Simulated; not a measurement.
# Wurtzite MgSe (model structure): properties by level of theory

```json
[
 {"level (code)": "PBEsol", "lattice parameter a (Å)": "…", "lattice parameter c (Å)": "6.790"},
 {"level (code)": "PBE-D4", "lattice parameter a (Å)": "…", "lattice parameter c (Å)": "6.786"},
 {"level (code)": "rVV10", "lattice parameter a (Å)": "4.249", "lattice parameter c (Å)": "…"},
 {"level (code)": "r²SCAN+rVV10", "lattice parameter a (Å)": "4.205", "lattice parameter c (Å)": "…"},
 {"level (code)": "HSE06", "lattice parameter a (Å)": "4.228", "lattice parameter c (Å)": "6.816"}
]
```

Problem. What belongs in the gaps?

Solution. 
- PBEsol, lattice parameter a (Å): 4.218
- PBE-D4, lattice parameter a (Å): 4.209
- rVV10, lattice parameter c (Å): 6.878
- r²SCAN+rVV10, lattice parameter c (Å): 6.802

The program's density-functional and Hartree–Fock values are scalar-relativistic unless marked +SOC, with PAW data made under PBE.

Computed values are for the static lattice.

A model structure was made by putting elements into a prototype or built by hand; it is no filed structure, need not be a known phase, and can be a saddle point held by its symmetry.
